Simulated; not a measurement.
**(MgO)6/(TiC)6 rock salt (001) superlattice on TiC**

A (001) superlattice of 6 layers of MgO and 6 of TiC (both in the rock salt type), in-plane lattice that of TiC; the cell holds Mg6O6Ti6C6. TiC is a metal, and barriers are from its Fermi level to the edges of the other layer.

Calculation: PBE (plane waves to 420 eV, PAW). Scalar-relativistic, without spin–orbit coupling; the runs are not spin-polarised. Its k-point mesh 12×12×2, Fermi–Dirac width 0.05 eV.

* **period**: 25.86 Å
* **in-plane lattice vector**: 3.064 Å
* **strain of bulk MgO held on this lattice, in plane and along the normal**: +1.87 %, then -1.19 %
* **hole barrier (PBE)**: 2.21 eV
* **electron barrier (PBE)**: 1.99 eV

```yaml
crystal:
  lattice:
    - [3.06407, 0.00000, 0.00000]
    - [0.00000, 3.06407, 0.00000]
    - [0.00000, 0.00000, 25.85622]
  atoms:
    - { symbol: Mg, position: [0.00000, 0.00000, 0.00120] }
    - { symbol: O, position: [0.50000, 0.50000, 0.00137] }
    - { symbol: Mg, position: [0.50000, 0.50000, 0.08268] }
    - { symbol: O, position: [0.00000, 0.00000, 0.08267] }
    - { symbol: Mg, position: [0.00000, 0.00000, 0.16396] }
    - { symbol: O, position: [0.50000, 0.50000, 0.16396] }
    - { symbol: Mg, position: [0.50000, 0.50000, 0.24523] }
    - { symbol: O, position: [0.00000, 0.00000, 0.24523] }
    - { symbol: Mg, position: [0.00000, 0.00000, 0.32651] }
    - { symbol: O, position: [0.50000, 0.50000, 0.32652] }
    - { symbol: Mg, position: [0.50000, 0.50000, 0.40799] }
    - { symbol: O, position: [0.00000, 0.00000, 0.40782] }
    - { symbol: Ti, position: [0.00000, 0.00000, 0.49572] }
    - { symbol: C, position: [0.50000, 0.50000, 0.49504] }
    - { symbol: Ti, position: [0.50000, 0.50000, 0.57907] }
    - { symbol: C, position: [0.00000, 0.00000, 0.57847] }
    - { symbol: Ti, position: [0.00000, 0.00000, 0.66268] }
    - { symbol: C, position: [0.50000, 0.50000, 0.66257] }
    - { symbol: Ti, position: [0.50000, 0.50000, 0.74651] }
    - { symbol: C, position: [0.00000, 0.00000, 0.74662] }
    - { symbol: Ti, position: [0.00000, 0.00000, 0.83012] }
    - { symbol: C, position: [0.50000, 0.50000, 0.83072] }
    - { symbol: Ti, position: [0.50000, 0.50000, 0.91347] }
    - { symbol: C, position: [0.00000, 0.00000, 0.91415] }
```
